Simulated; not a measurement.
Start from AlN in the zinc blende structure (space group F-43m, No. 216; a = 4.370 Å). Axes: x, y, z lie along the cube axes.

Structures relaxed with plane-wave PAW DFT at the r2SCAN level (unnamed code 500 eV), no spin-orbit coupling.

Base:

Simulated powder pattern, Mo Kα, λ = 0.71073 Å (kinematic, ideal powder, no thermal factors, no anomalous dispersion; the 14 strongest lines at most, above 2 %, up to 2θ = 40°):

```json
[
 {"2θ (°)": "16.19", "I/Imax (%)": "100", "hkl": "(111)"},
 {"2θ (°)": "18.72", "I/Imax (%)": "11", "hkl": "(200)"},
 {"2θ (°)": "26.60", "I/Imax (%)": "57", "hkl": "(220)"},
 {"2θ (°)": "31.30", "I/Imax (%)": "40", "hkl": "(311)"},
 {"2θ (°)": "32.73", "I/Imax (%)": "4.2", "hkl": "(222)"},
 {"2θ (°)": "37.97", "I/Imax (%)": "8.0", "hkl": "(400)"}
]
```

Now apply this change: biaxial strain −3.00 %, plane normal [001], relaxed out of plane (Cartesian); in-plane vectors clamped, the third vector and the atoms free.

Problem. How do the reflections move or split?

Solution. 
Simulated powder pattern, Mo Kα, λ = 0.71073 Å (kinematic, ideal powder, no thermal factors, no anomalous dispersion; the 14 strongest lines at most, above 2 %, up to 2θ = 40°):

| 2θ (°) | I/Imax (%) | hkl |
|---|---|---|
| 16.38 | 100 | (111) |
| 18.18 | 4.1 | (020) |
| 19.31 | 7.3 | (200) |
| 26.64 | 39 | (220) |
| 27.43 | 18 | (202) |
| 30.74 | 15 | (131) |
| 32.12 | 25 | (311) |
| 33.11 | 4.2 | (222) |
| 36.84 | 3.1 | (040) |
| 39.19 | 4.9 | (400) |

The indices refer to the base's conventional cell with its axes renamed, so that the second index, not the third, belongs to the plane normal (the strained cell's long axis); one index is shown for lines that coincide. The space group is now I-4m2 (No. 119).

Whether these cells are dynamically stable was not tested. This is not the structure that AlN has at room temperature and ambient pressure.
